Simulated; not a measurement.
```xyz
136
Lattice="16.5811 -0.0003 0.7423 0.0001 5.5328 0.0003 1.0939 -2.7633 24.2795" Properties=species:S:1:pos:R:3 pbc="T T T"
Ge     0.3312     0.7083     4.6869
Ge     5.8839     0.7777     4.9203
Ge    11.3907     0.7064     5.1565
Si     3.1170     3.4662     4.7958
Si     8.7050     3.4962     5.0676
Si    14.1762     3.4632     5.1908
Si     2.5551     4.3947     0.5710
Si     7.0071     5.2609     0.6407
Si    13.1959     4.5731     1.0914
Si     4.8301     2.2056     1.0129
Si     9.4586     2.6943     1.0491
Si    15.5351     2.4102     1.3902
Ge     3.2447     0.7208     2.0426
Ge     8.7021     0.6724     2.2466
Ge    14.2776     0.6915     2.5103
Si     0.6515     3.5182     1.8604
Si     6.1914     3.6417     2.2418
Si    11.4696     3.4468     2.3168
Si     4.5746     4.8453     3.5142
Si    10.1018     4.8189     3.6706
Si    15.6886     4.8255     3.9082
Si     1.7775     2.1006     3.3702
Si     7.3951     2.1709     3.6302
Si    12.7833     2.1004     3.7886
Ge     0.1359     0.7070    10.1874
Ge     5.6430     0.7765    10.4216
Ge    11.1916     0.7085    10.6509
Si     2.8212     3.4975    10.2732
Si     8.4058     3.4669    10.5492
Si    13.9292     3.4626    10.8892
Si     1.6638     4.8230     6.1121
Si     7.2118     4.8548     6.3346
Si    12.7537     4.8207     6.5622
Si     4.4366     2.1554     6.2575
Si     9.9988     2.1338     6.5075
Si    15.4580     2.1340     6.7027
Ge     2.9925     0.7171     7.5452
Ge     8.5325     0.7173     7.7945
Ge    14.0531     0.7008     8.0412
Si     0.1899     3.4802     7.4144
Si     5.7629     3.5215     7.6718
Si    11.3339     3.4798     7.9267
Si     4.3135     4.8561     9.0070
Si     9.8584     4.8230     9.2296
Si    15.3531     4.8212     9.5214
Si     1.5262     2.1346     8.8329
Si     7.0898     2.1544     9.0851
Si    12.6472     2.1331     9.3779
Si     1.4252     4.8191    11.6728
Si     6.9459     4.8441    11.8341
Si    12.4154     4.8246    12.1681
Si     4.1328     2.1707    11.7076
Si     9.7484     2.1004    11.9711
Si    15.3196     2.1013    12.2949
Ge     2.8265     0.6755    13.0928
Ge     8.2827     0.7190    13.2978
Ge    13.8242     0.6872    13.5664
Si     0.0544     3.4487    13.0240
Si     5.3260     3.6388    13.1085
Si    10.8795     3.5167    13.4799
Si     4.5201    -0.2605    14.7082
Si     8.9839    -1.1317    14.7720
Si    14.9202    -0.9461    14.9950
Si     2.0725     2.7003    14.2891
Si     6.7068     2.2136    14.3287
Si    12.5789     2.4114    14.6921
Ni     7.3386    -1.7673    18.6195
Ni    10.5404    -1.7225    18.8939
Ni    13.6492    -1.7075    18.8930
Ni    17.1162    -1.7254    18.6978
Ni     3.9266    -1.7814    18.0999
Ni     7.6326    -2.4309    16.1273
Ni    10.6036    -2.4173    15.9291
Ni    13.7570    -2.3484    16.3949
Ni    16.7322    -2.2732    16.1085
Ni     4.0625    -2.4218    15.5665
Ni     5.9134     1.0146    16.0323
Ni     8.9986     0.9530    16.0095
Ni    12.1942     1.1111    16.5022
Ni    15.2412     1.0533    16.3534
Ni     2.5926     0.8736    15.5594
Ni     5.6085     0.3057    18.4784
Ni     8.9999     0.3118    18.9709
Ni    11.9919     0.3631    19.0019
Ni    15.5163     0.4238    19.0046
Ni     2.1905     0.3033    18.0483
Si     7.4639     1.5191    17.7327
Si    10.4168     1.6917    17.7550
Si    13.7717     1.5958    18.0464
Si    17.1479     1.5660    17.5804
Si     4.0153     1.5510    17.2740
Si     5.8122    -1.2269    16.7137
Si     9.1274    -1.0475    17.1669
Si    12.0719    -1.0574    17.1470
Si    15.3120    -1.0146    17.3497
Si     2.2015    -1.2578    16.2862
Ni     6.7214    -1.7531    23.5873
Ni    10.0327    -1.8985    24.0585
Ni    13.9845    -1.7109    24.0213
Ni    17.0240    -1.6554    23.8612
Ni     3.6325    -1.8136    23.6119
Ni     7.0245    -2.4606    21.1401
Ni    10.4480    -2.4631    21.5713
Ni    13.6987    -2.3429    21.3587
Ni    17.2255    -2.4019    21.3607
Ni     3.6337    -2.4540    20.6488
Ni     5.2972     1.0003    21.0003
Ni     8.7061     0.9836    21.5165
Ni    12.1037     1.0409    21.6647
Ni    15.5659     1.0594    21.4698
Ni     2.0938     1.0447    20.7299
Ni     5.0009     0.3341    23.4927
Ni     8.5746     0.3448    24.0436
Ni    12.4783     0.4959    24.2546
Ni    15.4566     0.4187    23.9639
Ni     2.0283     0.3509    23.6915
Si     6.8239     1.5373    22.9056
Si    10.4368     1.5055    23.3291
Si    13.9021     1.7556    23.0168
Si    17.1408     1.7098    23.2150
Si     3.5092     1.7192    22.4541
Si     7.1178    -0.2357    20.3133
Si    10.4869    -0.2864    20.7380
Si    13.7625    -0.1452    20.5712
Si    17.1663    -0.2854    20.4761
Si     3.7480    -0.2727    19.8170
Si     5.1691    -1.2471    21.8876
Si     8.6191    -1.2183    22.3415
Si    12.0702    -1.2043    22.7923
Si    15.4442    -1.1726    22.3168
Si     2.2179    -1.0727    21.8645
Si     5.5154     2.5322    19.3053
Si     8.8866     2.4923    19.8033
Si    12.0499     2.4794    19.8866
Si    15.4544     2.6229    19.7927
Si     2.1499     2.4780    18.8832
```

The first 66 atoms are the substrate (Si6Ge2), the rest the film (NiSi).

Calculation: PBE (plane waves to 420 eV, PAW). Spin–orbit coupling is left out; the runs are not spin-polarised; PBE gaps are too small against experiment. Its k-point mesh 2×5×1, Fermi–Dirac width 0.05 eV.

**Question.** Describe the bonding at the interfaces and give the barriers.

**Answer.** A periodic stack without vacuum, MnP-type NiSi (1 0 0) on Si0.75Ge0.25, ordered (0 0 1) (film strained to the substrate, started from cuts of the bulks and a machine-learned relaxation; slabs Ge15Si51 and Ni40Si30, which can lie off the formulas): substrate slab Ge15Si51, film Ni40Si30, surface cells [[0, 3], [-1, 0]] and [[5, 0], [0, 1]], film strained by -1.5 and -1.3 %, outermost planes Si/Si and Ni/Ni as cut, which need not be the usual terminations and can put a slab off its formula.
```
Item                                                                                       Result
--------------------------------------------------------------------------------  ---------------
interface area                                                                            91.8 Å²
period                                                                                    24.21 Å
heights between the nearest atoms of the two slabs at the two interfaces          0.85 and 0.86 Å
Ni–Si contacts across the interfaces within 1.22 times the sum of covalent radii  40, mean 2.37 Å
Si–Si contacts across the interfaces within 1.22 times the sum of covalent radii   8, mean 2.48 Å
Ge–Ni contacts across the interfaces within 1.22 times the sum of covalent radii   4, mean 2.65 Å
hole barrier (PBE)                                                                        0.19 eV
electron barrier (PBE)                                                                    0.19 eV
```
